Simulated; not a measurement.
**A computed series for KTaO3: response to strain**

The reference is KTaO3 in the cubic perovskite structure (space group Pm-3m, No. 221; a = 3.952 Å). Axes: x, y, z lie along the cube axes.

Strains are applied to the cell and any free atomic positions relax; under biaxial strain the out-of-plane vector relaxes too.

Level of theory: Kohn–Sham DFT with the LDA functional, run with PAW and 420 eV plane waves, scalar-relativistic without spin-orbit coupling.

Candidates:
(a) biaxial strain +1.50 %, plane normal [111], relaxed out of plane
(b) biaxial strain +2.00 %, plane normal [111], relaxed out of plane
(c) biaxial strain +1.00 %, plane normal [111], relaxed out of plane
(d) biaxial strain +0.50 %, plane normal [111], relaxed out of plane

Notes on the quantities. energy relative to the base: free energy F.

Task: Order them by energy relative to the base, lowest first.

Result: (d) biaxial strain +0.50 %, plane normal [111], relaxed out of plane (+0.8 meV/atom), (c) biaxial strain +1.00 %, plane normal [111], relaxed out of plane (+2.9 meV/atom), (a) biaxial strain +1.50 %, plane normal [111], relaxed out of plane (+6.4 meV/atom), (b) biaxial strain +2.00 %, plane normal [111], relaxed out of plane (+11 meV/atom)

Stability against distortions was not tested.
